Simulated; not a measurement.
A run: ZrO2 with a change (tensor shear ε_xz = −0.76 %); PBE (PAW; 420 eV plane waves; no SOC), earlier PAW set.

Input:

Input:
```yaml
crystal:
  lattice:
    - [3.6208223531, 0, -0.0275182499]
    - [0, 3.6208223531, 0]
    - [-0.0401603011, 0, 5.284250147]
  atoms:
    - { symbol: Zr, position: [0, 0, 0] }
    - { symbol: Zr, position: [0.5, 0.5, 0.5] }
    - { symbol: O, position: [0, 0.5, 0.192510863] }
    - { symbol: O, position: [0, 0.5, 0.692510863] }
    - { symbol: O, position: [0.5, 0, 0.307489137] }
    - { symbol: O, position: [0.5, 0, 0.807489137] }
basis: { ecutwfc: 420, ecutrho_ratio: 4, xc_grid: 2, fft_grid_basis: typed }
kpoints: { mp_grid: { grid: [9, 9, 6] } }
hamiltonian:
  xc: pbe
  dispersion: none
  pseudopotentials: { paw: { folder: ./paw }, kind: paw }
scf: { occupations: { method: fermi_dirac, width: 0.05 }, convergence: { dr2_threshold: 0.0000000006 } }
relax: { f_tol: 0.005, max_steps: 50 }
output: { forces: true, stress: true }
checkpoint: { write: state.ck, write_every: 1000 }
```

Output (explanatory and most iteration lines left out):

```
Relaxation: its limit of steps is 50 (relax.max_steps)
Pseudopotential: Zr, paw, valence charge 12
Pseudopotential: O, paw, valence charge 6
Crystal: 6 atoms, lattice volume = 69.274 Å³
Basis set: ecut = 420 eV, 1351 PW (Γ), exchange–correlation on 50×50×72 points (8 copies of the dense FFT grid, shifted against one another)
Bands: 30, of which v1, the nominal top of the filled ones, is band 24 counted from 1 (23 counted from 0)
Symmetry: 4 space group operations
Space group: P21/m (ITA 11), of the structure as read, at distance tolerance 4.1e-5 Å
k-points: 140 of 486
Functional: x = pbe(κ = 0.804, μ = 0.2195149727645171), c = pbe(β = 0.06672455060314922)
SCF iter   1: F=—  HF=-10648.075075 eV  |F-HF|=—  |Δ(HF+E_count)|=         —  Δρ=5.73e-2  dr2=2.08e0  ethr=3.10e-3  ⟨swp⟩=5.4  Hψ=17068  notcnv=0
SCF iter   2: F=—  HF=-10647.909726 eV  |F-HF|=—  |Δ(HF+E_count)|=   1.65e-1  Δρ=3.34e-2  dr2=5.32e-1  ethr=3.10e-3  ⟨swp⟩=2.4  Hψ=7375  notcnv=0  defer=265
SCF 1 converged in 10 iterations: F = -10647.915863 eV  dr2 = 2.31e-11
relax step   1: F+E_penalty+E_count = -10647.91586310 eV  Δ(F+E_penalty+E_count) = +0.000e0 eV  max|allowed force component| = 1.609e-1 eV/Å  Δτ_max = 0.0000 Å  (10 SCF iters, accepted)
Crystal: 6 atoms, lattice volume = 69.274 Å³
SCF iter   1: F=—  HF=-10647.917440 eV  |F-HF|=—  |Δ(HF+E_count)|=         —  Δρ=9.12e-4  dr2=2.96e-4  ethr=6.31e-7  ⟨swp⟩=2.0  Hψ=13220  notcnv=0  defer=280
SCF iter   2: F=—  HF=-10647.917371 eV  |F-HF|=—  |Δ(HF+E_count)|=   6.92e-5  Δρ=4.45e-4  dr2=6.00e-5  ethr=6.16e-7  ⟨swp⟩=2.0  Hψ=6956  notcnv=0  defer=280
SCF 2 converged in 7 iterations: F = -10647.917242 eV  dr2 = 3.92e-10
relax step   2: F+E_penalty+E_count = -10647.91724245 eV  Δ(F+E_penalty+E_count) = -1.379e-3 eV  max|allowed force component| = 1.029e-1 eV/Å  Δτ_max = 0.0070 Å  (7 SCF iters, accepted)
Crystal: 6 atoms, lattice volume = 69.274 Å³
SCF iter   1: F=—  HF=-10647.919185 eV  |F-HF|=—  |Δ(HF+E_count)|=         —  Δρ=1.89e-3  dr2=2.77e-3  ethr=2.67e-5  ⟨swp⟩=2.0  Hψ=9398  notcnv=0  defer=280
SCF iter   2: F=—  HF=-10647.918450 eV  |F-HF|=—  |Δ(HF+E_count)|=   7.36e-4  Δρ=9.53e-4  dr2=7.02e-4  ethr=5.77e-6  ⟨swp⟩=2.0  Hψ=6910  notcnv=0  defer=280
SCF 3 converged in 7 iterations: F = -10647.918099 eV  dr2 = 5.29e-10
relax step   3: F+E_penalty+E_count = -10647.91809903 eV  Δ(F+E_penalty+E_count) = -8.566e-4 eV  max|allowed force component| = 1.549e-1 eV/Å  Δτ_max = 0.0139 Å  (7 SCF iters, accepted)
Crystal: 6 atoms, lattice volume = 69.274 Å³
SCF iter   1: F=—  HF=-10647.919277 eV  |F-HF|=—  |Δ(HF+E_count)|=         —  Δρ=1.05e-3  dr2=4.67e-4  ethr=2.91e-5  ⟨swp⟩=2.0  Hψ=8799  notcnv=0  defer=280
SCF iter   2: F=—  HF=-10647.919208 eV  |F-HF|=—  |Δ(HF+E_count)|=   6.91e-5  Δρ=5.69e-4  dr2=1.40e-4  ethr=9.74e-7  ⟨swp⟩=1.1  Hψ=5335  notcnv=0  defer=280
SCF 4 converged in 7 iterations: F = -10647.919070 eV  dr2 = 1.57e-10
relax step   4: F+E_penalty+E_count = -10647.91907007 eV  Δ(F+E_penalty+E_count) = -9.710e-4 eV  max|allowed force component| = 2.769e-2 eV/Å  Δτ_max = 0.0100 Å  (7 SCF iters, accepted)
Crystal: 6 atoms, lattice volume = 69.274 Å³
SCF iter   1: F=—  HF=-10647.919366 eV  |F-HF|=—  |Δ(HF+E_count)|=         —  Δρ=4.93e-4  dr2=1.33e-4  ethr=1.73e-6  ⟨swp⟩=2.0  Hψ=8845  notcnv=0  defer=280
SCF iter   2: F=—  HF=-10647.919338 eV  |F-HF|=—  |Δ(HF+E_count)|=   2.80e-5  Δρ=2.52e-4  dr2=3.46e-5  ethr=2.77e-7  ⟨swp⟩=1.0  Hψ=5320  notcnv=0  defer=280
SCF 5 converged in 6 iterations: F = -10647.919215 eV  dr2 = 4.32e-10
relax step   5: F+E_penalty+E_count = -10647.91921510 eV  Δ(F+E_penalty+E_count) = -1.450e-4 eV  max|allowed force component| = 3.655e-3 eV/Å  Δτ_max = 0.0036 Å  (6 SCF iters, accepted)
SCF converged after 6 iterations
Free energy (F): -10647.919215 eV
Internal energy: -10647.919215 eV  (E = F + TS)
E sigma→0 (E₀):  -10647.919215 eV
Fermi energy:    12.771681 eV
--- Forces (eV/Å), atoms counted from 1 ---
  atom   1  Zr     0.00009230     0.00000000     0.00365514
  atom   2  Zr    -0.00009230    -0.00000000    -0.00365514
  atom   3  O     -0.00204578    -0.00000000    -0.00035534
  atom   4  O     -0.00099266     0.00000000     0.00030950
  atom   5  O      0.00204578     0.00000000     0.00035534
  atom   6  O      0.00099266    -0.00000000    -0.00030950
--- Stress (GPa, compression-positive) ---
        0.166012       0.000000       0.132826
        0.000000       0.015981       0.000000
        0.132826       0.000000       0.110195
  P = ⅓ Tr σ = 0.0974 GPa (0.974 kbar)
--- Relaxed structure (5 steps of the walk, 5 accepted, 0 SCFs on fresh bases) ---
  atoms:
    - { symbol: Zr, position: [0.006388720194853636, -7.789706642977057e-20, -0.00012698580762961187] }
    - { symbol: Zr, position: [0.49361127980514635, 0.49999999999999994, 0.5001269858076295] }
    - { symbol: O, position: [0.0014152346701331697, 0.49999999999999994, 0.19231355438114442] }
    - { symbol: O, position: [-0.0005842642975284595, 0.49999999999999994, 0.6925096437600518] }
    - { symbol: O, position: [0.4985847653298668, 9.94901431120457e-20, 0.3076864456188555] }
    - { symbol: O, position: [0.5005842642975286, -8.863051873328262e-22, 0.8074903562399476] }
```

The cells carry an imposed strain or load. Whether these cells are dynamically stable was not tested. The cell was made from ZrO₂ (space group P4_2/nmc, No. 137) by this change: tensor shear ε_xz = −0.76 %. This is not the structure that ZrO2 has at room temperature and ambient pressure.
